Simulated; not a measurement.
Response to strain in SiC

Consider SiC in the zinc blende structure (space group F-43m, No. 216).

```xyz
2
Lattice="0.0000 2.1899 2.1899 2.1899 0.0000 2.1899 2.1899 2.1899 0.0000" Properties=species:S:1:pos:R:3 pbc="T T T"
C      3.2848     3.2848     3.2848
Si     0.0000     0.0000     0.0000
```

Cartesian axes are those of the cell as printed.

Strains are applied to the cell and any free atomic positions relax; under biaxial strain the out-of-plane vector relaxes too.

The values are results of an electronic-structure code, PBE, PAW, cutoff 420 eV, no spin-orbit coupling, not measurements.

Notes on the quantities. energy relative to the base: free energy F.

```json
[
 {"variant": "base", "gap character": "indirect, Γ → X", "width of the top valence band": "4.63 eV", "energy relative to the base": "0 meV/atom"},
 {"variant": "biaxial strain +0.61 %, plane normal [001], relaxed out of plane", "gap character": "indirect, Γ → M", "width of the top valence band": "–", "energy relative to the base": "…"},
 {"variant": "isotropic strain −4.37 %", "gap character": "indirect, Γ → X", "width of the top valence band": "5.16 eV", "energy relative to the base": "+136 meV/atom"},
 {"variant": "isotropic strain −1.24 %", "gap character": "indirect, Γ → X", "width of the top valence band": "4.77 eV", "energy relative to the base": "+10 meV/atom"},
 {"variant": "isotropic strain +5.41 %", "gap character": "indirect, Γ → X", "width of the top valence band": "4.04 eV", "energy relative to the base": "+157 meV/atom"}
]
```

Q: Complete the table.

A: 
- biaxial strain +0.61 %, plane normal [001], relaxed out of plane, energy relative to the base: +1.0 meV/atom

No phonon test of stability was made. Labels are those of the standard path for the cell's own space group.
